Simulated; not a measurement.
The structure below was relaxed with r2SCAN, PAW, 500 eV (no SOC), at pressure 2.1 GPa.

```xyz
4
Lattice="3.7674 0.0000 0.0000 0.0000 3.7674 0.0000 0.0000 0.0000 3.7674" Properties=species:S:1:pos:R:3 pbc="T T T"
N      0.0000     0.0000     0.0000
Cu     1.8837     0.0000     0.0000
Cu     0.0000     0.0000     1.8837
Cu     0.0000     1.8837     0.0000
```

Q: Find the space group and the Wyckoff positions.

A: Space group Pm-3m (No. 221); a = b = c = 3.767 Å, α = β = γ = 90.00°

| atom | site | symmetry | x | y | z |
|---|---|---|---|---|---|
| N | 1a | m-3m | 0.0000 | 0.0000 | 0.0000 |
| Cu | 3d | 4/mm.m | 0.0000 | 0.0000 | 0.5000 |

Load acts through the strain it causes; cell and atoms are relaxed under it. Stability against distortions was not tested. All final runs are without spin polarisation. The cell was made from Cu$_{3}$N (space group Pm-3m, No. 221) by this change: pressure 2.1 GPa.
